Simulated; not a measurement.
# C (diamond structure), cut as [110] fin, 0.98 nm by 5.56 nm, 6 periods a cell, H-ended

All values below come from PBE, support functions at accuracy medium on the grid of 420 eV (PAW).

Basis: localised support functions (accuracy medium) on a full density matrix. k-points: zone centre alone; occupations: fixed; spin polarisation not allowed. Scalar-relativistic, no spin-orbit coupling.

 The period along the axis is held at the bulk value.

Levels round the gap, from the highest filled one. The participation number counts the atoms that a level spreads over, the last column its weight on the ending and the atoms that carry it.

| level | E (eV) | participation number | weight |
|---|---|---|---|
| filled, level 3401 | -0.27 | 1002 | 0.12 |
| filled, level 3402 | -0.25 | 1023 | 0.13 |
| filled, level 3403 | -0.25 | 1023 | 0.13 |
| filled, level 3404 | -0.24 | 988 | 0.09 |
| filled, level 3405 | -0.18 | 965 | 0.11 |
| filled, level 3406 | -0.12 | 951 | 0.08 |
| filled, level 3407 | -0.04 | 914 | 0.07 |
| filled, level 3408 | 0.00 | 904 | 0.07 |
| empty, level 3409 | 2.55 | 102 | 0.96 |
| empty, level 3410 | 2.82 | 246 | 0.97 |
| empty, level 3411 | 2.84 | 249 | 0.97 |
| empty, level 3412 | 2.90 | 272 | 0.97 |
| empty, level 3413 | 2.90 | 248 | 0.97 |
| empty, level 3414 | 2.98 | 78 | 0.97 |
| empty, level 3415 | 3.00 | 273 | 0.98 |
| empty, level 3416 | 3.03 | 297 | 0.97 |
